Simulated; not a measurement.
## How far a parabola holds: energy against volume of rock-salt ZnO (high-pressure phase)

Results of PBE (plane waves, PAW) for rock-salt ZnO (high-pressure phase). Run with plane-wave cutoff 520 eV, 14×14×14 k mesh, Fermi–Dirac smearing 0.01 eV, scalar-relativistic PAW data made under PBE. The cell has no free parameter but its volume, all volumes share cutoff and mesh, and the runs aren't spin-polarised. Energies are free energies at the run's smearing, counted from the lowest row; static lattice.

| V (Å³/atom) | E (meV/atom) |
|---|---|
| 9.534 | ? |
| 9.737 | 9.04 |
| 9.940 | 2.18 |
| 10.142 | 0.00 |
| 10.345 | 2.02 |
| 10.548 | 7.80 |

Q: Fit E against V with a parabola, and predict the withheld value at V = 9.534.

A: With u = V - 10.14, the rows have u = -0.40300, -0.20000, 0.00200, 0.20500, 0.40800. Least squares gives E = 0.003 - 1.559·u + 51.209·u². Residuals (row less fit): 0.092, -0.183, 0.000, 0.185, -0.091; standard error 0.205 (degrees of freedom: 2). The fitted curve has its minimum at V = 10.2, where E = -0.01. Its curvature is d²E/dV² = 2 × 51.209 meV/Å⁶, so B = V0·d²E/dV² × 0.1602 = 167 GPa. At the withheld row, u = -0.60600, so E = 0.003 - 1.559 × (-0.60600) + 51.209 × (-0.60600)² = 19.754 meV/atom. The calculation gives 21.14 meV/atom, 1.386 meV/atom above the prediction (6.6 % of the range of E in the table). The row lies outside the fitted rows, so this is an extrapolation. From the scatter of the fitted rows alone, a prediction at this place has a standard error of 0.486 meV/atom, so the miss is 2.8 times that.

The residuals are curvature that a parabola lacks, not noise. A solid that stiffens under compression and softens on expansion lies above the parabola at the compressed end and under it at the expanded end, as this row does. A third-order Birch-Murnaghan fit to the whole scan has B0 = 165 GPa. Only scans are tabulated whose curvature falls smoothly with volume, and where the parabola meets the shown rows within 5 % of their range and misses the end by 0.1 meV or more.

Note: the relaxation could not lower the start's symmetry, so the cell can be a saddle point above a distorted one.
